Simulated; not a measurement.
AlP (F-43m), the program with r2SCAN with spin-orbit coupling, rigid bands: N_c = 1.74e19 cm⁻³ at 300 K and an electron conductivity mass of 0.337 mₑ.

Question: For 1e16 electrons per cm³ at 300 K, place the Fermi level, estimate the Seebeck coefficient of a parabolic band with constant τ, and give mobility and conductivity for τ = 10 fs.

Answer: The level lies k_BT ln(N_c/n) = 0.193 eV below the conduction-band minimum. S ≈ −(k_B/e)[ln(N_c/n) + 5/2] = -858 μV/K, against -854 μV/K from the full bands (mean over directions). μ = eτ/m = 52.2 cm²/(V·s) and σ = neμ = 0.0836 S/cm. τ is assumed, not computed.

Band transport and this doping are assumed; polarons and phonon drag are left out. Geometry: cell and atoms relaxed with PBEsol.
